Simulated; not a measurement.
# A computed series for ZnCu2SnS4: element substitutions

Consider ZnCu2SnS4 (space group I-4, No. 82; a = 5.4683 Å, c = 10.9348 Å).

Each row replaces one element on all its sites; cell and atoms are relaxed.

All numbers come from Kohn–Sham DFT with the PBE functional, run with PAW and 420 eV plane waves, no SOC.

```json
[
 {"change": "base", "band gap": "zero", "lattice parameter a": "10.334 bohr"},
 {"change": "S → Cl", "band gap": "0.76 eV", "lattice parameter a": "12.247 bohr"},
 {"change": "Sn → Pd", "band gap": "zero", "lattice parameter a": "10.047 bohr"},
 {"change": "Zn → Re", "band gap": "zero", "lattice parameter a": "10.380 bohr"}
]
```

Stability against distortions was not tested. As relaxed here, ZnCu2SnCl4, ZnCu2PdS4 and Cu2ReSnS4 are hypothetical phases, not in the database extracts checked. No Hubbard U is applied. All final runs are without spin polarisation. An odd electron count without spin: Cu2ReSnS4. ZnCu2SnCl4 changed shape or symmetry markedly on relaxing and may have left the parent's structure type. ZnCu2PdS4 and Cu2ReSnS4 have a high density of states at the Fermi level and may be magnetic at this level. Gaps under 0.05 eV, about the width of the smearing, are given as zero. The zero or small gap of ZnCu2SnS4 can change with the level of theory.
